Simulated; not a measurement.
Functionals compared on the (0001) surface of epsilon TaN in its 1x1 cell (cut with top plane 3 N + Ta, bottom plane 2 Ta), outermost plane spacing 1.46 Å in the ideal cut, in the program (plane waves, PAW). The structure was relaxed with PBE; the other rows are single points on it, each with its references at the same level. Cutoff 420 eV (500 eV for r2SCAN). The surface energy is the mean of two unlike faces.

Set-up: 24 atoms, N12Ta12, 10.2 Å thick at the start (thin: gaps and levels are the slab's own); mesh 8x8x1; 0.1 eV smearing; dipole correction on; all atoms relaxed; held to the start's symmetry, so lower structures may exist; no spin, no spin-orbit, no U. These notes are the PBE run's.

```csv
functional,surface energy (J/m²),work function of the top face (eV),rough cost of the single point
PBE,3.25,4.85,–
LDA,3.83,5.25,roughly 90 core-seconds
PBEsol,[?],[?],about 90 core-seconds (a rough figure)
RPBE,2.99,4.67,about 80 core-seconds (a rough figure)
r2SCAN,3.53,4.88,about 2.6 core-minutes (a rough figure)
```

Some entries are withheld; supply them.


- PBEsol, surface energy (J/m²): 3.63
- PBEsol, work function of the top face (eV): 4.95

The program is a quantum-chemistry and plane-wave code.
